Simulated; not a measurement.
Adsorption energy and surface dipole of N on the 1x1 (101) (indexed on the two-atom tetragonal cell) surface of TiAl (cut with top plane Al + Ti), one in a 2x1 cell, started at the site 'hollow Al-Ti-Ti over Al at depth 2.4 Å', worked from the runs' numbers; total energies count from the potentials' own zero.

Calculation: RPBE, at the PBE geometry (plane waves to 420 eV, PAW).

Set-up: 17 atoms, 7.1 Å thick at the start under the adsorbate (thin: gaps and levels are the slab's own); mesh 5x6x1; 0.1 eV smearing; dipole correction on; single point; on the structure that PBE left under its start's symmetry; no spin, no spin-orbit, no U, no dispersion correction. At the end it is bonded to Al + 2 Ti. In PBE this state lies 0.07 eV over the lowest of the starts that converged ('bridge Ti-Ti (span 2.8 Å)').

```csv
quantity,value
slab with the adsorbate,-24744.047 eV
"clean slab, same cell and mesh",-24356.667 eV
"reference, ½ N2(g)",-385.754 eV
area of the cell,27.99 Å²
change of the step from the bottom to the top vacuum level,0.550 eV
```

What is the adsorption energy against this reference?

E(slab + adsorbate) − E(slab) − E(reference) = -1.63 eV, so in this state the adsorbate is more stable than in the reference, at a coverage of 3.57 a nm².

What dipole does adsorption add to the slab along the outward normal (Helmholtz relation, ε₀ = 0.005526 e/(V·Å))?

p = −ε₀·A·ΔV = -0.085 e·Å = -0.41 D; its negative end points to the vacuum, which raises the vacuum level.
